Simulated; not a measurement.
Structure of liquid or glassy (it is in mid-quench) Zr40O78 (periodic cell): The frame is taken from the quench, at a set temperature of 1485 K (mean kinetic temperature of the ramp that ends there 1650 K), run with the CHGNet potential and a short-range wall. O atoms were pushed apart under 1.9 Å during the dynamics, to hinder bonds among them. The volume is set by the preparation, not predicted. It is a model cell: composition and starting density were chosen by hand, and all elements were melted together. Formal charges leave 4 electrons over. Levels lie close to the Fermi energy in this frame, and no moments were tried. The stretch lasted under a few ps.

```
Zr20O39
1.0
   11.25986     0.00000     0.00000
    0.00000    11.25986     0.00000
    0.00000     0.00000    11.25986
Zr O
40 78
Direct
  0.76829   0.19413   0.59000
  0.98515   0.65111   0.02459
  0.17445   0.57612   0.30518
  0.84301   0.12394   0.31059
  0.21080   0.46002   0.79355
  0.98578   0.42934   0.53905
  0.58801   0.91669   0.29788
  0.48358   0.11829   0.47443
  0.45379   0.63637   0.73887
  0.45219   0.25796   0.68235
  0.27204   0.19197   0.88580
  0.65670   0.41542   0.40901
  0.47461   0.38372   0.96384
  0.99990   0.16870   0.05116
  0.84776   0.67217   0.70038
  0.35527   0.08460   0.13602
  0.36469   0.46627   0.48837
  0.49825   0.91208   0.97766
  0.11055   0.20092   0.64838
  0.05009   0.89679   0.28380
  0.18395   0.68352   0.59958
  0.68100   0.65838   0.92752
  0.94821   0.37281   0.82266
  0.19537   0.90399   0.88972
  0.49686   0.59899   0.23307
  0.29444   0.92512   0.62883
  0.78640   0.86850   0.12848
  0.84928   0.65007   0.36379
  0.28981   0.64840   0.02853
  0.16405   0.15599   0.38444
  0.33410   0.82031   0.34629
  0.95395   0.91580   0.54597
  0.60518   0.20437   0.18695
  0.66139   0.13426   0.89883
  0.64057   0.90491   0.67002
  0.68857   0.42585   0.74221
  0.25990   0.35810   0.14033
  0.73599   0.42870   0.10997
  0.89993   0.96938   0.81429
  0.95916   0.38897   0.26970
  0.30982   0.55625   0.63606
  0.55253   0.74672   0.32286
  0.73890   0.81519   0.83475
  0.15361   0.57115   0.11229
  0.49309   0.71748   0.89632
  0.32661   0.68890   0.20481
  0.51640   0.50860   0.39886
  0.41462   0.50810   0.08117
  0.91378   0.26693   0.64012
  0.86350   0.35300   0.43501
  0.08230   0.39464   0.69078
  0.40656   0.07290   0.65442
  0.77048   0.51638   0.29002
  0.67011   0.35534   0.56801
  0.28287   0.30160   0.69748
  0.40566   0.28167   0.48828
  0.93987   0.81193   0.40930
  0.57331   0.98501   0.84396
  0.63496   0.22423   0.38496
  0.30851   0.59371   0.85538
  0.58908   0.38950   0.21196
  0.00515   0.21933   0.24170
  0.36629   0.97882   0.42581
  0.46675   0.80312   0.66478
  0.62814   0.60037   0.10436
  0.91127   0.30778   0.00362
  0.33606   0.83148   0.99638
  0.85123   0.61365   0.86050
  0.16520   0.78204   0.35804
  0.18400   0.22245   0.04176
  0.06910   0.50191   0.88712
  0.97824   0.79506   0.71387
  0.58568   0.14484   0.62781
  0.81686   0.72582   0.02755
  0.84397   0.48155   0.71212
  0.33664   0.03730   0.95487
  0.94389   0.00576   0.14104
  0.98454   0.05972   0.66195
  0.02290   0.98416   0.92054
  0.32181   0.65563   0.44950
  0.13963   0.86147   0.54619
  0.97590   0.75857   0.18330
  0.07612   0.22459   0.85512
  0.03385   0.61024   0.58637
  0.81962   0.04865   0.47310
  0.77200   0.80897   0.60741
  0.90282   0.49078   0.12901
  0.18296   0.03451   0.23197
  0.01805   0.03859   0.39113
  0.75263   0.04346   0.69447
  0.40417   0.91932   0.19624
  0.24323   0.80620   0.75465
  0.76996   0.26500   0.78867
  0.49706   0.43863   0.68632
  0.83269   0.06540   0.94118
  0.33326   0.46237   0.27591
  0.50220   0.21575   0.85570
  0.75756   0.78477   0.26867
  0.60550   0.86413   0.09387
  0.07826   0.28615   0.49469
  0.71546   0.03872   0.21920
  0.63746   0.47927   0.91068
  0.20604   0.10244   0.54170
  0.79665   0.58566   0.51300
  0.65608   0.28535   0.01358
  0.18191   0.48610   0.46648
  0.10274   0.75752   0.95080
  0.99508   0.54607   0.37628
  0.61040   0.97777   0.46165
  0.12923   0.40161   0.26990
  0.29313   0.36521   0.91639
  0.52787   0.07825   0.05811
  0.78489   0.28906   0.20310
  0.48933   0.11578   0.26737
  0.43751   0.28419   0.11317
  0.64289   0.61660   0.72762
  0.27629   0.21287   0.26223
  0.20287   0.01839   0.75871
```

Method: PBE, scalar-relativistic without spin-orbit coupling (plane waves to 420 eV, PAW). Sampling: the zone centre alone; Fermi-Dirac width 0.1 eV; no spin polarisation. One k-point is coarse where levels lie close to the Fermi energy, as here: forces can move by some tenths of an eV/Å on a denser mesh.

Problem. What static pressure (without the ions' kinetic part) does the frame have on this sampling and cutoff?

Solution. 6.41 GPa

Problem. What forces act on the atoms?

Solution. 
| atom | Fx | Fy | Fz |
|---|---|---|---|
| Zr1 | -0.87 | -1.63 | -1.02 |
| Zr2 | -0.31 | -0.59 | 0.09 |
| Zr3 | 1.99 | 0.70 | 1.58 |
| Zr4 | 2.13 | -0.04 | 0.44 |
| Zr5 | 0.51 | 0.69 | -1.56 |
| Zr6 | -0.30 | 2.54 | 0.55 |
| Zr7 | -0.55 | 0.35 | -0.59 |
| Zr8 | 0.61 | -1.27 | -1.49 |
| Zr9 | 1.57 | 1.43 | 0.19 |
| Zr10 | 1.17 | -0.23 | -0.09 |
| Zr11 | -1.56 | -2.31 | -2.77 |
| Zr12 | 3.63 | -1.64 | -2.72 |
| Zr13 | 2.59 | -1.17 | 0.83 |
| Zr14 | -0.10 | -2.05 | -1.16 |
| Zr15 | 0.16 | 0.95 | -2.38 |
| Zr16 | -1.41 | 0.62 | 3.21 |
| Zr17 | -1.75 | -0.70 | -1.20 |
| Zr18 | -3.58 | -1.26 | -0.22 |
| Zr19 | -1.63 | -0.86 | 2.85 |
| Zr20 | 0.07 | 0.57 | -2.82 |
| Zr21 | -1.04 | 0.77 | -1.32 |
| Zr22 | -1.30 | 1.87 | -0.20 |
| Zr23 | 0.28 | -2.11 | 1.61 |
| Zr24 | -0.26 | -0.62 | 1.90 |
| Zr25 | 0.01 | -2.09 | -0.77 |
| Zr26 | 0.80 | 3.57 | -0.19 |
| Zr27 | 2.94 | 0.95 | -0.88 |
| Zr28 | -0.11 | 2.02 | 0.75 |
| Zr29 | 0.82 | 2.47 | -0.77 |
| Zr30 | -1.05 | 0.01 | -3.09 |
| Zr31 | 0.81 | -0.44 | -1.01 |
| Zr32 | -0.15 | 0.45 | 1.35 |
| Zr33 | 0.60 | 1.96 | -0.73 |
| Zr34 | 0.98 | 1.21 | -0.44 |
| Zr35 | -0.78 | -0.16 | 0.29 |
| Zr36 | -3.11 | 0.40 | -1.06 |
| Zr37 | 1.64 | 0.41 | 2.64 |
| Zr38 | -1.08 | 1.48 | -1.02 |
| Zr39 | -0.88 | -1.57 | -2.65 |
| Zr40 | -3.76 | 0.73 | -0.38 |
| O41 | 0.01 | -0.11 | 2.55 |
| O42 | -2.49 | -0.09 | 0.27 |
| O43 | -0.01 | 1.22 | -1.32 |
| O44 | -0.61 | -0.51 | -0.17 |
| O45 | 1.97 | -0.37 | 0.31 |
| O46 | 1.17 | -0.08 | 0.60 |
| O47 | -0.48 | 1.63 | 0.64 |
| O48 | -1.68 | 1.23 | -1.75 |
| O49 | 2.51 | 1.64 | 1.01 |
| O50 | -0.68 | -1.20 | -1.68 |
| O51 | -0.91 | -0.25 | -0.20 |
| O52 | -1.51 | -0.83 | -0.86 |
| O53 | -1.87 | -1.38 | -0.25 |
| O54 | 0.31 | -0.26 | 2.48 |
| O55 | -1.86 | -1.13 | 1.07 |
| O56 | 0.08 | 0.78 | 0.58 |
| O57 | -0.03 | -0.02 | -0.19 |
| O58 | 1.11 | 0.23 | -1.93 |
| O59 | 1.39 | 0.16 | 0.26 |
| O60 | 0.64 | 0.17 | 0.58 |
| O61 | 0.26 | 1.31 | 1.37 |
| O62 | -0.30 | -1.32 | -0.46 |
| O63 | -0.19 | -1.10 | 1.17 |
| O64 | 0.25 | 0.44 | -0.79 |
| O65 | 0.02 | -0.07 | 0.27 |
| O66 | 0.13 | 0.18 | -1.05 |
| O67 | -2.22 | -1.85 | -0.07 |
| O68 | 1.04 | -0.96 | 3.14 |
| O69 | -0.24 | -1.00 | -2.13 |
| O70 | -0.53 | -1.13 | 1.60 |
| O71 | -1.07 | -0.10 | 0.77 |
| O72 | -0.70 | 2.09 | -0.03 |
| O73 | 1.36 | 1.45 | -0.93 |
| O74 | 0.25 | 0.81 | 1.09 |
| O75 | 2.67 | -1.04 | -1.96 |
| O76 | -0.98 | 0.18 | 0.09 |
| O77 | -0.99 | 0.04 | 1.69 |
| O78 | 0.15 | -1.28 | 0.73 |
| O79 | 3.57 | 0.05 | 1.48 |
| O80 | 0.26 | 1.42 | -0.89 |
| O81 | 0.58 | 0.46 | 1.07 |
| O82 | 0.48 | -0.39 | -0.73 |
| O83 | 0.00 | 0.43 | -1.06 |
| O84 | -1.56 | -0.45 | 1.42 |
| O85 | 0.16 | 1.57 | -0.26 |
| O86 | -0.21 | 1.53 | -1.32 |
| O87 | 1.94 | 1.47 | -0.95 |
| O88 | -0.32 | -2.57 | 0.02 |
| O89 | -0.47 | -0.18 | 0.61 |
| O90 | 0.83 | -1.00 | 2.00 |
| O91 | 0.60 | -0.36 | 0.94 |
| O92 | 0.53 | -2.42 | -1.61 |
| O93 | -1.87 | 0.39 | 0.85 |
| O94 | -0.39 | 0.51 | 0.98 |
| O95 | -2.83 | 1.31 | 0.96 |
| O96 | 0.11 | 1.36 | 1.34 |
| O97 | -1.78 | 1.74 | -0.25 |
| O98 | -0.95 | 1.14 | 0.95 |
| O99 | 2.97 | -1.33 | 1.52 |
| O100 | 1.40 | -1.71 | -2.17 |
| O101 | -0.20 | -0.25 | -0.04 |
| O102 | -0.42 | -0.92 | 0.69 |
| O103 | 0.80 | -0.83 | -0.09 |
| O104 | -0.17 | 0.07 | 0.53 |
| O105 | -0.65 | -1.00 | 0.03 |
| O106 | 0.78 | 0.00 | 0.42 |
| O107 | 0.18 | -1.29 | 0.90 |
| O108 | 0.56 | -0.32 | -1.56 |
| O109 | -0.85 | -1.14 | 0.20 |
| O110 | 0.61 | -0.64 | -1.84 |
| O111 | 1.58 | 1.04 | 2.17 |
| O112 | 1.97 | 0.40 | -1.21 |
| O113 | 1.40 | -2.42 | 1.83 |
| O114 | -2.01 | -2.17 | 2.70 |
| O115 | -2.10 | -0.85 | -1.21 |
| O116 | 0.25 | 0.06 | 0.44 |
| O117 | 1.11 | 2.02 | -0.91 |
| O118 | 0.38 | 2.38 | -0.23 |
(forces in eV/Å)
